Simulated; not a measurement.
## Migration barriers: Ti-vacancy pair in fcc Cu, neutral cell

System: Ti-vacancy pair (Ti on one host Cu site, one Cu site vacant) in fcc Cu (neutral cell). All values below come from PBE, PAW (plane waves to 420 eV).

Settings: 32 host sites, the relaxed PBE lattice, a 2×2×2 k-point mesh shifted by half a step, smearing 0.10 eV, spin-restricted, no image-charge correction. Energies are static. Forms of the defect that were not tried may lie lower.

Barriers: single points on a 4×4×4 k-point mesh shifted by half a step at the bands' geometries (they differ from the bands' own by up to 0.24 eV, and are uncertain by about as much).

```tsv
Route	Start site over the lowest site run (eV)	Hop (Å)	Forward barrier (eV)	Backward barrier (eV)	Neighbours at the start	Neighbours at the saddle	Saddle order	Forward, on the band's own sampling (eV)
the Ti atom itself jumps into the vacancy (Ti-vacancy distance between ideal sites 2.57 Å throughout)	0.07	2.29	0.50	0.50	4 Cu at 2.56, 2 Cu at 2.59, 4 Cu at 2.64, Cu at 2.68 Å	4 Cu at 2.46, 4 Cu at 2.81 Å	first order	0.74
one Cu atom jumps into the vacancy from a nearby Cu site (Ti-vacancy distance between ideal sites 2.57 → 4.45 Å)	0.07	2.48	0.65	0.72	3 Cu at 2.53, Cu at 2.54, Cu at 2.55, 2 Cu at 2.57, 4 Cu at 2.58 Å	2 Cu at 2.37, Cu at 2.37, Cu at 2.39, Cu at 2.70, Cu at 2.79, Cu at 2.83, Cu at 2.87 Å	first order	0.54
```

Paths come from CI-NEB runs.
